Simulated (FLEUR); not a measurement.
FLEUR run on HfGa₃ (I4/mmm, 4 atoms in the cell): self-consistent single point.

Computed with FLEUR with PBEsol, all-electron FLAPW (FLEUR), scalar-relativistic valence.

The change in words: lattice scaled by 0.98. Reference geometry:
```
HfGa3
1.0
   -1.92856     1.92856     4.50131
    1.92856    -1.92856     4.50131
    1.92856     1.92856    -4.50131
Hf Ga
1 3
Direct
  0.00000   0.00000   0.00000
  0.50000   0.50000   0.00000
  0.75000   0.25000   0.50000
  0.25000   0.75000   0.50000
```

Reference input (self-consistent single point, DFT, PBEsol, all-electron FLAPW (FLEUR), scalar-relativistic valence): Kmax = 4.3 1/bohr; GmaxXC = 17.2 1/bohr; xcFunctional = PBEs; jspins = 1; l_soc = F; mode = gauss; fermiSmearingEnergy = 0.00499791 Htr; mesh (inpgen div1-3) = 8 8 8; inpgen gamma flag = true; Gmax = 17.2 1/bohr; numbands = 0; maxIterBroyd = 25. This run's input differs from it in these lines:

```diff
@@ -3,5 +3,5 @@
 &input film=f /
--1.9285550000 1.9285550000 4.5013050000
-1.9285550000 -1.9285550000 4.5013050000
-1.9285550000 1.9285550000 -4.5013050000
+-1.8899840000 1.8899840000 4.4112790000
+1.8899840000 -1.8899840000 4.4112790000
+1.8899840000 1.8899840000 -4.4112790000
 1.8897261246
@@ -46,5 +46,5 @@
          <bravaisMatrix>
-            <row-1>   -3.6444407662279530     3.6444407662279530     8.5062336532926039</row-1>
-            <row-2>    3.6444407662279530    -3.6444407662279530     8.5062336532926039</row-2>
-            <row-3>    3.6444407662279530     3.6444407662279530    -8.5062336532926039</row-3>
+            <row-1>   -3.5715521398760064     3.5715521398760064     8.3361091691993643</row-1>
+            <row-2>    3.5715521398760064    -3.5715521398760064     8.3361091691993643</row-2>
+            <row-3>    3.5715521398760064     3.5715521398760064    -8.3361091691993643</row-3>
          </bravaisMatrix>
```

Log, with long lists cut:

```
 Iteration:     1   Distance:       8.73939817 me/bohr^3
 Iteration:     2   Distance:       7.77086854 me/bohr^3
 Iteration:     3   Distance:       4.24070536 me/bohr^3
 Iteration:     4   Distance:       1.03970979 me/bohr^3
 Iteration:     5   Distance:       0.80840151 me/bohr^3
   [... 8 lines left out ...]
 Iteration:    14   Distance:       0.00073122 me/bohr^3
 Iteration:    15   Distance:       0.00013628 me/bohr^3
 Iteration:    16   Distance:       0.00006599 me/bohr^3
 Iteration:    17   Distance:       0.00000545 me/bohr^3
 Run finished successfully
 Stop message:
   Structural relaxation: Done

[file out, last iteration]
             iter=     18
[...]
          total density-effective poten   -3.5376584824E+04
          total charge density-energy d   -5.2816549781E+02
 Updated energy parameters for spin:           1
[...]
 fermi energy and band-weighting factors:
    1.004417    1.012847

[...]
FERMIE:
          first approx. to ef    (T=0)  :   0.406363 htr   (energy of the highest occ. eigenvalue)
          number of occ. states  (T=0)  :       1912
          first approx. to seigv (T=0)  :  -8.740210 htr
          sum of weights of occ. states :  32.500000
          sum of semicore charge        :   0.000000 e
          fermi energy=   0.40720 har   work function= -11.08049 ev
          number of valence electrons=  65.00000
   [... lines left out ...]
          total moment                 =     0.00000
 Direct bandgap for spin            1 :    1.3370409061008892E-002  Htr
   [... lines left out ...]
      1               0.00013300                    0.00000415                     1148398.23702577     density at radius of nuncleus
      1                                                                            1281934.07406936     average density over nuncleus
      2               0.00009722                    0.00000949                       27821.22576757     density at rad
```

The run converged in 17 iterations. FLEUR gives forces in its relaxation mode, with a further iteration, so its stop message speaks of a relaxation. Against the reference run the total energy rises by 14.5 meV/atom.

The starting cell comes from a database of computed structures (which also holds hypothetical and non-ambient phases and stackings), without a prior relaxation at this level. For this run, on top of that: lattice scaled by 0.98. Spin-orbit coupling is off. Values depend on the basis (sphere radii, cutoffs, local orbitals), which need not be converged. The log's line on a gap gives a spacing of levels on this mesh, which the program prints for metals too.

Cost on one core of a shared machine: roughly 6 min.
